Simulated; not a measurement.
Start from Ge₂Sb₂Te₅ in the Petrov stacking (layers Te–Ge–Te–Sb–Te–Sb–Te–Ge–Te, with Ge nearest the van der Waals gap; not the only stacking proposed for this compound) (space group P-3m1, No. 164; a = 4.213 Å, c = 17.689 Å). Axes: x lies along a and z along c of the hexagonal cell.

Level of theory: Kohn–Sham DFT with the r2SCAN+rVV10 functional, run with PAW and 500 eV plane waves, scalar-relativistic without spin-orbit coupling.

Base values:

The pressure is 0.0 GPa and the shortest interatomic distance comes out as 2.808 Å.

Now apply this change: uniaxial strain ε_zz = +1.22 %, all other strain components held at zero; the atoms relax in the strained cell.

Question: Predict the new largest internal atomic displacement.

Answer: The largest internal atomic displacement comes out as 0.040 Å.

Question: Predict the new pressure.

Answer: The pressure (mean of the normal stresses, compression positive) goes from zero to -0.3 GPa.

Question: Predict the new shortest interatomic distance.

Answer: The shortest interatomic distance hardly moves (2.808 Å against 2.809 Å).

No phonon test of stability was made. The final runs are not spin-polarised.
